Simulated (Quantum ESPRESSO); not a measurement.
# Convergence series on SrCd11 (I4_1/amd, 24 atoms in the cell)

```yaml
crystal:
  lattice:
    - [-5.90279, 5.90279, 3.78602]
    - [5.90279, -5.90279, 3.78602]
    - [5.90279, 5.90279, -3.78602]
  atoms:
    - { symbol: Sr, position: [0.50000, 0.50000, 0.00000] }
    - { symbol: Sr, position: [0.25000, 0.75000, 0.50000] }
    - { symbol: Cd, position: [0.42920, 0.84545, 0.17493] }
    - { symbol: Cd, position: [0.59545, 0.92052, 0.91625] }
    - { symbol: Cd, position: [0.67052, 0.25427, 0.82507] }
    - { symbol: Cd, position: [0.00427, 0.67920, 0.08375] }
    - { symbol: Cd, position: [0.32080, 0.99573, 0.91625] }
    - { symbol: Cd, position: [0.15455, 0.57080, 0.82507] }
    - { symbol: Cd, position: [0.07948, 0.40455, 0.08375] }
    - { symbol: Cd, position: [0.74573, 0.32948, 0.17493] }
    - { symbol: Cd, position: [0.32080, 0.40455, 0.32507] }
    - { symbol: Cd, position: [0.15455, 0.32948, 0.58375] }
    - { symbol: Cd, position: [0.07948, 0.99573, 0.67493] }
    - { symbol: Cd, position: [0.74573, 0.57080, 0.41625] }
    - { symbol: Cd, position: [0.42920, 0.25427, 0.58375] }
    - { symbol: Cd, position: [0.59545, 0.67920, 0.67493] }
    - { symbol: Cd, position: [0.67052, 0.84545, 0.41625] }
    - { symbol: Cd, position: [0.00427, 0.92052, 0.32507] }
    - { symbol: Cd, position: [0.87500, 0.12500, 0.75000] }
    - { symbol: Cd, position: [0.87500, 0.62500, 0.75000] }
    - { symbol: Cd, position: [0.37500, 0.12500, 0.25000] }
    - { symbol: Cd, position: [0.87500, 0.12500, 0.25000] }
    - { symbol: Cd, position: [0.75000, 0.25000, 0.50000] }
    - { symbol: Cd, position: [0.00000, 0.00000, 0.00000] }
```

Level of theory: PBEsol, GBRV 1.5 ultrasoft (PBESOL) pseudopotentials (plane waves; Quantum ESPRESSO 7.5).

The starting cell comes from a database of computed structures (which also holds hypothetical and non-ambient phases and stackings), without a prior relaxation at this level. Its lattice was rescaled by a random factor within 2.5 % of one.

Held fixed: occupations = smearing; smearing = marzari-vanderbilt; degauss = 0.0147 Ry; potentials = {Sr: sr_pbesol_v1.uspp.F.UPF, Cd: cd_pbesol_v1.uspp.F.UPF}; K_POINTS = automatic 3 3 3 0 0 0; conv_thr = 1e-09 Ry. Moved along with it: ecutrho.

ΔF is the free energy per atom less that of the last row (46 Ry).

The series runs over ecutwfc = 16 Ry; 20 Ry; 24 Ry; 28 Ry; 32 Ry; 36 Ry; 40 Ry; 46 Ry.

Q: From which setting on does the pressure stay within 0.5 GPa of the last one?

A: From ecutwfc = 40 Ry on; the one before it is off by 1.1 GPa. Only the last setting checks this, so the series should go further.

Q: From which setting on does the energy stay within 10 meV/atom of the last one?

A: From ecutwfc = 40 Ry on; the one before it is off by 23 meV/atom. Only the last setting checks this, so the series should go further.

```csv
ecutwfc,ΔF (meV/atom),pressure (GPa),largest force (eV/Å),plane waves,iterations
16 Ry,12483.7,-421.95,0.666,3865,12
20 Ry,1930.3,-93.22,0.024,5387,11
24 Ry,210.5,-12.98,0.048,7099,11
28 Ry,56.3,0.90,0.053,8941,11
32 Ry,50.4,0.33,0.052,10901,11
36 Ry,22.5,-0.13,0.052,13049,11
40 Ry,3.5,0.66,0.052,15279,11
46 Ry,0.00,0.97,0.052,18786,11
```
